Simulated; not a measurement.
# Generalised stacking-fault line: CdS (wurtzite), pyramidal II {11-22} plane, cut in the gap of 1.35 Å between CdCd and SS layers, slip along 1/3<11-23>

Method: PBE (plane waves to 420 eV, PAW).

One fault in a tilted periodic cell of 16 layers (14.301 Å high, held); atoms relax along the normal alone, which with the held height raises the peaks somewhat. Slip vector 8.015 Å long. k-points: Γ-centred 4×3×2 mesh; occupations: Fermi-Dirac, 0.050 eV; spin polarisation not allowed. No spin-orbit coupling.

```
fraction of slip | γ (mJ/m²)
    0.000 |  0
    0.056 | ####### 213
    0.111 | ################# 556
    0.167 | ######################### 826
    0.222 | ############################# 966
    0.278 | ############################## 983
    0.333 | ############################ 913
    0.389 | ######################## 793
    0.444 | ################### 631
    0.500 | ############# 426
    0.556 | ######### 305
    0.611 | ############# 431
    0.667 | ################## 597
    0.722 | ##################### 697
    0.778 | ##################### 684
    0.833 | ################## 575
    0.889 | ############ 403
    0.944 | ##### 173
```

```json
{
 "highest_fault_energy_on_the_line": "983 mJ/m² at 0.28 of the slip",
 "first maximum (unstable fault energy)": "983 mJ/m² at 0.28",
 "inner minima (faults that can rest on this line)": "305 mJ/m² at 0.56",
 "steepest rise (ideal shear stress of rigid slip, from neighbouring points)": "7.7 GPa",
 "pressure_of_the_held_cell_at_the_peak": "2.69 GPa"
}
```
